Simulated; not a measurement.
# PBE against r2SCAN: CdS, 6 layers

Consider CdS in the zinc blende structure (space group F-43m, No. 216; a = 5.927 Å). Axes: x, y, z lie along the cube axes.

(Cell as relaxed with PBE.)

Levels (PAW): PBE (420 eV, no spin-orbit coupling); r2SCAN (500 eV, no SOC).

Each level relaxes its own structure.

| base | PBE | r2SCAN |
|---|---|---|
| volume per atom | 26.02 Å³ | 25.38 Å³ |
| lattice parameter a | 5.927 Å | 5.878 Å |
| band gap | 1.04 eV | 1.54 eV |

Now apply this change: a free-standing slab of 6 layers (12 atoms, 2 a layer) is cut normal to [110], with 15 Å of vacuum and the in-plane cell held at bulk.

```csv
quantity,PBE,r2SCAN
shortest interatomic distance,2.482 Å,___
band gap,1.48 eV,___
shift of the gap caused by the change,+0.44 eV,___
"valence-band top at Γ (three highest levels, from the VBM)","0.00, -0.09, -0.15 eV",___
excess energy per area of both faces (slab less bulk energy over the cell's area: twice a surface energy),0.70 J/m²,___
```

**Question.** What does r2SCAN give?

**Answer.** 
- shortest interatomic distance, r2SCAN: 2.463 Å
- band gap, r2SCAN: 1.92 eV
- shift of the gap caused by the change, r2SCAN: +0.38 eV
- valence-band top at Γ (three highest levels, from the VBM), r2SCAN: 0.00, -0.07, -0.16 eV
- excess energy per area of both faces (slab less bulk energy over the cell's area: twice a surface energy), r2SCAN: 0.93 J/m²

PBE's shortest interatomic distance lies 0.019 Å above r2SCAN's (0.8 %); PBE's band gap lies 0.44 eV below r2SCAN's; PBE's shift of the gap caused by the change lies 0.06 eV above r2SCAN's; PBE's excess energy per area of both faces lies 0.222 J/m² below r2SCAN's. Neither level is exact; r2SCAN is the comparison here, not a measurement.

The excess energy carries the mismatch between the slab's and the bulk's meshes. Semilocal Kohn–Sham gaps tend to fall short of experiment. Whether these cells are dynamically stable was not tested.
